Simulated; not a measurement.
Structure of liquid or glassy (it is in mid-quench) Si24O48Ag3 (periodic cell): The frame is taken from the quench, at a set temperature of 2537 K (mean kinetic temperature of the ramp that ends there 3214 K), run with the CHGNet potential and a short-range wall. O atoms were pushed apart under 1.9 Å during the dynamics, to hinder bonds among them. The volume is set by the preparation, not predicted. It is a model cell: composition and starting density were chosen by hand, and all elements were melted together. Levels lie close to the Fermi energy in this frame, and no moments were tried. The stretch lasted under a few ps.

```
AgO16Si8
1.0
   10.44480     0.00000     0.00000
    0.00000    10.44480     0.00000
    0.00000     0.00000    10.44480
Si O Ag
24 48 3
Cartesian
  8.68251   2.47104   9.72119
  9.90032   7.85966   5.56124
  4.54959   6.15580   9.20867
 10.01743   8.26025   1.73535
 10.12873   3.32641   1.96086
  0.18974   2.88966   7.27522
  4.49508   0.83984   8.06533
  4.41553   4.68206   4.11643
  5.65270   6.55009   1.58269
  2.40968   8.50332   9.41245
  3.05087   3.34533   6.56627
  9.90463   9.36004   9.88910
  4.65846   9.56049   3.87339
  1.67507   8.96866   4.48168
  2.82856   2.63401   2.02710
  9.06491   6.05365   3.28456
  2.71107   1.10977   4.24369
  8.74321   2.25168   4.83719
  7.43910   9.86190   4.33147
  7.15916   5.49498   9.72536
  7.11534  10.24625   9.38104
  6.41567   9.71701   1.90281
  9.00173   6.00663   7.67809
  7.19324   4.90608   5.28457
  6.13632   9.49030   0.30951
  3.17438   8.62531   4.06171
  2.24905   1.21776   2.51311
  5.77394   4.34259   4.92337
  5.02262   9.87955   2.35904
  3.91527   7.73038   8.85521
  5.98793   9.13214   4.82542
  6.34018   7.93663   1.92831
  3.47997   4.51601   5.49082
  9.70396   2.14926   3.46833
  6.84399   5.93237   0.72145
  9.56432   9.78023   1.09059
  9.45737   7.28687   6.85513
  7.54122   5.98246   4.09353
  9.42322   2.29580   8.26277
  9.48623   4.51034   7.34544
  7.52660  10.37005   2.72444
  6.04114   6.16040   9.03616
  8.14317   3.60037   4.94130
  9.92862   4.77610   2.47553
  0.51737   8.34177   3.03389
  0.99990   8.49469   5.81322
  7.24707   1.26686   4.87710
  9.02953   6.93376   2.16588
  1.37618   0.09660   4.53989
  7.57308   3.88061   9.35775
  1.39385   3.42813   1.68900
  3.59071   4.62028   8.99812
  3.88099   2.74008   0.96773
  2.33837   2.13284   5.56193
  8.42008   6.36577   9.20729
  1.69358   3.12690   7.63065
  7.77352   1.20982  10.38664
  6.00193  10.33351   8.19724
  4.08382   0.65544   4.33395
  8.67192   9.03246   4.71798
  4.30726   6.42588   0.52826
  5.06325   5.38811   2.71820
  8.75196   9.67612   8.92787
  7.33359   5.38008   6.81278
  4.12256   2.42464   7.65680
 10.01520   2.25390   5.85871
 10.03154   6.51077   4.66467
  9.26452   2.92653   0.73308
  0.88418   9.48539   9.79900
  3.05516  10.30116   8.53049
  9.97555   7.86593  10.43956
  3.68001   3.39592   3.23630
  1.99187   4.26052  10.29077
  5.51172   2.44777  10.24813
  2.59667   7.05052   1.98470
```

Computed with PBE, scalar-relativistic without spin-orbit coupling (plane waves to 420 eV, PAW). Sampling: the zone centre alone; Fermi-Dirac width 0.1 eV; no spin polarisation, though the count of electrons is odd. One k-point is coarse where levels lie close to the Fermi energy, as here: forces can move by some tenths of an eV/Å on a denser mesh.

Question: What static pressure (without the ions' kinetic part) does the frame have on this sampling and cutoff?

Answer: 1.72 GPa

Question: What forces act on the atoms?

Answer: 
```
atom      Fx     Fy     Fz
----  ------  -----  -----
Si1    -2.80   2.40  -0.05
Si2     0.63   2.12  -6.19
Si3    -9.56  -0.25   2.39
Si4    -2.13   0.50  -4.39
Si5     2.00  -3.26   5.11
Si6    -6.38   1.71  -2.26
Si7    -2.82  -1.67   2.29
Si8     0.46  -3.48  -2.36
Si9    -1.96  -1.50   0.20
Si10    1.48   1.94  -0.26
Si11   -0.26  -3.34   0.28
Si12   -5.80  -1.88   5.77
Si13   -2.05   1.07   2.70
Si14   -2.27   1.99  -3.67
Si15   -0.70   0.87   2.04
Si16    0.50  -7.37   9.38
Si17  -11.46   4.53  -0.59
Si18    1.55  -4.81  -2.51
Si19   -1.55   5.60   1.33
Si20    7.16  -4.98   0.57
Si21    0.74  -0.10   3.60
Si22    3.21  -6.23  -7.09
Si23   -4.43  -3.74   0.09
Si24    1.96  -0.68   0.66
O25     3.33   3.35  -4.40
O26     3.27  -0.32  -0.38
O27     1.14  -0.29   3.02
O28    -1.75  -0.45  -0.17
O29    -7.45   1.68   2.82
O30    -0.65  -1.40  -0.73
O31    -0.93   0.72  -1.80
O32     0.17   0.63   2.71
O33    -1.39   1.03   1.60
O34     0.01   1.60  -3.25
O35     1.05  -1.73   3.34
O36    -0.32   0.44   1.64
O37    -1.63  -0.25   5.86
O38     2.28   0.13  -1.54
O39     0.91  -1.39   2.88
O40     4.12  -0.32   0.30
O41     1.65  -0.04   2.09
O42    -2.38   2.19  -5.68
O43    -2.64   6.35   0.61
O44    -1.97   2.86   2.38
O45     2.94   0.73   1.71
O46    -2.23  -2.03   1.05
O47     3.39  -3.14  -0.02
O48     0.18   8.89  -7.56
O49     1.77  -0.13  -0.18
O50     0.12  -1.13   1.44
O51    -2.41  -0.34   0.20
O52     2.50   4.09  -1.06
O53     1.80  -0.29  -3.68
O54     1.83   0.39  -1.26
O55     2.09  -0.22  -2.56
O56     0.70   1.36   0.12
O57    -0.97  -0.84  -3.46
O58     0.01   0.98  -0.46
O59     8.82  -4.84   1.03
O60     3.98  -3.03   2.49
O61     1.46   0.15   0.26
O62    -0.34   2.32   0.69
O63    -5.53   1.59  -2.40
O64     1.27   2.05   0.17
O65     0.41  -0.43  -1.79
O66     1.71  -0.25   2.79
O67    -0.69  -0.40  -2.19
O68     0.34  -0.26  -2.13
O69    11.92   3.19  -3.70
O70     2.53   0.70  -0.56
O71    -0.06  -4.89   2.78
O72    -0.36   0.98   2.24
Ag73    0.50   0.69  -0.73
Ag74    0.13  -0.10  -0.62
Ag75   -0.16   0.00  -0.92
```
(forces in eV/Å)
